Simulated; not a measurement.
Smallest direct gap on the k points sampled of BN (R3m, No. 160, 2 atoms in the cell; start mp-13150; a measured phase of this formula has another space group) at several levels of theory

No measured value is used here.

```
level (code)                                 value (eV)  cell (Å³/atom)
-------------------------------------------  ----------  --------------
LDA                                       4.60            8.66
PBEsol                                    4.63            9.48
r²SCAN                                    5.34            9.30
r²SCAN+rVV10                              5.32            8.80
dielectric-dependent PBEsol hybrid        6.70            8.96
HSE06                                     6.09            8.96
PBE0                                      6.84            8.96
r²SCAN0                                   7.27            8.96
```

At these levels the smallest gap is indirect and lower: LDA 3.96, PBEsol 4.21, r²SCAN 4.79, r²SCAN+rVV10 4.61, dielectric-dependent PBEsol hybrid 5.99, HSE06 5.43, PBE0 6.17, r²SCAN0 6.50 eV. Computed values are for a static lattice.  Values are at the level's own equilibrium cell; dielectric-dependent PBEsol hybrid at the PBE-D3(BJ) cell; HSE06 at the PBE-D3(BJ) cell; PBE0 at the PBE-D3(BJ) cell; r²SCAN0 at the PBE-D3(BJ) cell. Cutoffs and k meshes differ between the levels. The program's density-functional and Hartree–Fock values are scalar-relativistic unless marked +SOC, with PAW data made under PBE.

A start named mp-… is a Materials Project structure, which need not be a measured phase.

The program is a code for electronic structure.
